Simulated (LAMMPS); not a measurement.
System: Cu (fcc), solid and liquid side by side in a cell of 1800 atoms at 2 GPa.

All values are model results, not measurements: classical MD, pair style eam/alloy, file Cu_zhou.eam.alloy; code LAMMPS.

Starting crystal:

Cu has the cubic space group Fm-3m (No. 225), the fcc (Cu type) structure, Pearson symbol cF4. Conventional cell: a = b = c = 3.6100 Å, α = β = γ = 90.00°. Cu on 4a sees 12 Cu at 2.553 Å (cuboctahedral). (Neighbours: up to the widest gap in distance over summed covalent radii, below 1.35, at either atom.)

### Question
Give the entropy of fusion, the enthalpy of fusion, the volume of the liquid at the potential's own melting point at 2 GPa, and the volume change on melting as this potential yields it.

### Answer
entropy of fusion: 1.1 kB/atom; enthalpy of fusion: 0.12 eV/atom; volume of the liquid there: 12.82 Å³/atom; volume change on melting: 4.5 %.
